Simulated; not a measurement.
## HfB2, response to strain

Consider HfB$_{2}$ (space group P6/mmm, No. 191; a = 3.128 Å, c = 3.446 Å; relaxed with 0.1 eV smearing). Axes: x lies along a and z along c of the hexagonal cell.

Strains are applied to the cell and any free atomic positions relax.

Method: PBEsol, without spin-orbit coupling.

Candidates:
(a) uniaxial strain ε_xx = −1.00 %
(b) uniaxial strain ε_xx = −3.00 %
(c) uniaxial strain ε_xx = +2.00 %
(d) uniaxial strain ε_xx = −2.50 %
(e) uniaxial strain ε_xx = −1.50 %

Notes on the quantities. energy relative to the base: free energy F.

Question: Order them by energy relative to the base, lowest first.

Answer: (a) uniaxial strain ε_xx = −1.00 % (+1.9 meV/atom), (e) uniaxial strain ε_xx = −1.50 % (+4.4 meV/atom), (c) uniaxial strain ε_xx = +2.00 % (+7.3 meV/atom), (d) uniaxial strain ε_xx = −2.50 % (+12 meV/atom), (b) uniaxial strain ε_xx = −3.00 % (+18 meV/atom)

No phonon test of stability was made. All final runs are without spin polarisation.
